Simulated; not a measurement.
A computed series for BAs: pressure series

Take BAs in the zinc blende structure (space group F-43m, No. 216; a = 4.7839 Å) as the base.

Cell and atoms are relaxed at each pressure.

The values are results of an electronic-structure code, r2SCAN, PAW, cutoff 500 eV, no spin-orbit coupling, not measurements.

Notes on the quantities. hole mass: degenerate bands, along [100].

| case | density | band gap | hole mass |
|---|---|---|---|
| base | 5.20 g/cm³ | 1.38 eV | 0.21, 0.22, 0.22 mₑ (at Γ) |
| pressure −2 GPa | 5.13 g/cm³ | 1.39 eV | 0.20, 0.22, 0.22 mₑ (at Γ) |
| pressure −1 GPa | 5.16 g/cm³ | 1.39 eV | 0.21, 0.22, 0.22 mₑ (at Γ) |
| pressure 3 GPa | ? | ? | ? |
| pressure 7 GPa | 5.44 g/cm³ | 1.33 eV | 0.21, 0.21, 0.23 mₑ (at Γ) |
| pressure 15 GPa | 5.69 g/cm³ | 1.28 eV | 0.20, 0.20, 0.24 mₑ (at Γ) |
| pressure 30 GPa | 6.08 g/cm³ | 1.20 eV | 0.20, 0.20, 0.27 mₑ (at Γ) |
| pressure 50 GPa | 6.52 g/cm³ | 1.12 eV | 0.19, 0.19, 0.30 mₑ (at Γ) |
| pressure 75 GPa | 7.00 g/cm³ | 1.03 eV | 0.18, 0.18, 0.33 mₑ (at Γ) |
| pressure 100 GPa | 7.41 g/cm³ | 0.96 eV | 0.18, 0.18, 0.36 mₑ (at Γ) |

Question: What belongs in the blanks?

Answer: 
- pressure 3 GPa, density: 5.31 g/cm³
- pressure 3 GPa, band gap: 1.36 eV
- pressure 3 GPa, hole mass: 0.22 mₑ (at Γ)

Load acts through the strain it causes; cell and atoms are relaxed under it. Masses are band curvatures over ±0.01 Å⁻¹ around the edge. Stability against distortions was not tested. Competing high-pressure phases were not computed.
